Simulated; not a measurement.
## Step by step: surface energy of the TaAs(001) slab, the mean of its two faces

We look at the surface energy of the TaAs(001) slab, the mean of its two faces. Reaction: 4 TaAs (I4₁md) → cell A.

A: a slab of TaAs (I4₁md) cut along (001), 8 atoms, square cell of 3.46 Å (12.0 Å²), symmetry Pmm2 within 0.02 Å, 9.7 Å thick under 16 Å of vacuum, in-plane vectors held at the crystal's; planes from bottom to top: (Ta | As) × 4, its two faces unlike (dipole correction applied); all atoms within 0.5 Å of the crystal's sites, in a cell too small to show a reconstruction; spin state with PBE: net moment 1.1 μB a cell.

Method: PAW, neutral cells at 0 K with nuclei at rest, on structures from PBE. The program runs with its PAW set soft_1. Other levels take these structures. The lattices are those relaxed with PBE, so at other levels the solids can be strained, which adds to the spread. A dispersion term (D3(BJ), or D4 for r2SCAN) was computed beside these levels and is taken off wherever the name lacks it. The runs are scalar-relativistic, without spin-orbit coupling. Spin states are those reached from the starting moments, not proven ground states. The state moves with the level: A has a net moment of 1.5 μB with r2SCAN and 1.1 μB with PBE. The state moves with the level: A has a net moment of 1.5 μB with r2SCAN+D4 and 1.1 μB with PBE.

Total energies of the cells in eV, at zero smearing width. They compare only within one column; the weights balance every element.

```csv
cell,atoms,weight,r2SCAN,r2SCAN+D4
A: TaAs(001) slab,8,+1,-59240.82829,-59241.69894
TaAs (I4₁md),4,−2,-29622.05965,-29622.61995
```

r2SCAN: (-59240.82829) − 2 × (-29622.05965) = 3.2910 eV; dividing by 2 × 11.988 Å² and converting at 16.022 J/m² per eV/Å² gives 2.20 J/m².

r2SCAN+D4: (-59241.69894) − 2 × (-29622.61995) = 3.5410 eV; dividing by 2 × 11.988 Å² and converting at 16.022 J/m² per eV/Å² gives 2.37 J/m².
